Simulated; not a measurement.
Consider Ti-vacancy pair (Ti on one host Rh site, one Rh site vacant) in fcc Rh, neutral cell. The step: Ti and the vacancy change places (Ti-vacancy distance between ideal sites 2.71 Å throughout); the atom moves 2.52 Å along (0.00, 0.46, 0.46) of the unit cell; the moving atom starts with neighbours 4 Rh at 2.66, 2 Rh at 2.71, 4 Rh at 2.75, Rh at 2.79 Å and ends with 4 Rh at 2.66, 2 Rh at 2.71, 4 Rh at 2.75, Rh at 2.79 Å. A PBE band (plane-wave PAW, a 2×2×2 k-point mesh shifted by half a step, 32 host sites, 22 SCF runs with any check of the saddle's order, static, no finite-size correction) gives a forward barrier of 0.86 eV. The saddle point's order was not checked, and it lies on a symmetry element of the cell, where a band can be held. Forms of the defect that were not tried may lie lower.

Single points at the band's start and saddle point can refine it. Rough cost of one point, in units of the band's mean SCF on the same machine:

| Level | Cost of one point |
|---|---|
| PBE, a 4×4×4 k-point mesh shifted by half a step | about 9 |
| r2SCAN at 500 eV, a 2×2×2 k-point mesh shifted by half a step | about 3 |

Problem. Which of these move the barrier by more than 0.1 eV, and how far does each move it?

Solution. PBE, a 4×4×4 k-point mesh shifted by half a step: +0.18 eV; r2SCAN at 500 eV, a 2×2×2 k-point mesh shifted by half a step: -0.07 eV. Only the denser mesh moves it by more than 0.1 eV, so the band's 0.86 eV is not converged in k-points. r2SCAN is compared with PBE on the same coarse mesh, and its smaller shift was not checked on the denser one.

The program is a first-principles code.
